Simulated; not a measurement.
**YN: response to strain**

Consider YN in the rock salt structure (space group Fm-3m, No. 225; a = 4.856 Å). Axes: x, y, z lie along the cube axes.

Strains are applied to the cell and any free atomic positions relax.

All numbers come from PBEsol, PAW, 420 eV (without spin-orbit coupling).

Candidates:
(a) tensor shear ε_xy = +1.71 %
(b) tensor shear ε_xy = +1.14 %
(c) tensor shear ε_xy = +2.00 %
(d) tensor shear ε_xy = +0.57 %

Notes on the quantities. energy relative to the base: free energy F.

**Question.** Order them by energy relative to the base, highest first.

**Answer.** (c) tensor shear ε_xy = +2.00 % (+9.0 meV/atom), (a) tensor shear ε_xy = +1.71 % (+6.6 meV/atom), (b) tensor shear ε_xy = +1.14 % (+2.9 meV/atom), (d) tensor shear ε_xy = +0.57 % (+0.7 meV/atom)

The mesh was chosen for an insulator and is coarse for the gapless case. Stability against distortions was not tested. All final runs are without spin polarisation.
